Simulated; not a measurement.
Surface energy of the (112) surface of TaAs in its 1x1 cell (cut with top plane 2 As, bottom plane 2 Ta), outermost plane spacing 0.37 Å in the ideal cut, worked from total energies, which count from the potentials' own zero.

Method: PBE (plane waves to 420 eV, PAW).

Set-up: 24 atoms, As12Ta12, 11.7 Å thick at the start; mesh 8x6x1; 0.1 eV smearing; dipole correction on; all atoms relaxed; symmetry of the start imposed; no spin, no spin-orbit, no U.

```csv
quantity,value
"slab, As12Ta12",-177466.5676 eV
"bulk cell, As2Ta2, on the slab's in-plane mesh",-29578.9535 eV
area of one face,31.137 Å²
```

Problem. What surface energy follows, as the mean over the slab's two faces?

Solution. the slab holds N = 6 bulk cells, so E(slab) − N·E(bulk) = 7.154 eV. Divided by 2A = 62.27 Å² this is 114.9 meV/Å², and with 1 eV/Å² = 16.02 J/m², γ = 1.84 J/m².
